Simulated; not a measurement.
For ω-Zr (the high-pressure phase of zirconium, P6/mmm, No. 191, 3 atoms in the cell), PBEsol (plane waves, PAW) gives:

- lattice constant a = 4.972 Å
- c axis length = 3.111 Å
- bulk modulus B0 = 102 GPa
- cohesive energy = 6.80 eV/atom

Q: What does r²SCAN (PAW) give for the same quantities?

A: 
- lattice constant a: 5.039 Å (rises by 1.3 %)
- lattice parameter c: 3.157 Å (increases by 1.5 %)
- bulk modulus: 97.4 GPa (shrinks by 4.5 %)
- cohesive energy: 5.69 eV/atom (falls by 1.11 eV/atom)

Changes are worked out from the printed values.

Unless a cell is named, each level is at its own relaxed cell (PBEsol 22.20, r²SCAN 23.14 Å³/atom).

Caveats: the bulk modulus is −V dP/dV from two relaxed cells at ±2 % in volume (PBEsol, r²SCAN). The program's density-functional and Hartree–Fock values are scalar-relativistic unless marked +SOC, with PAW data made under PBE.

The starting cell was built from the ω prototype, then relaxed at each level.
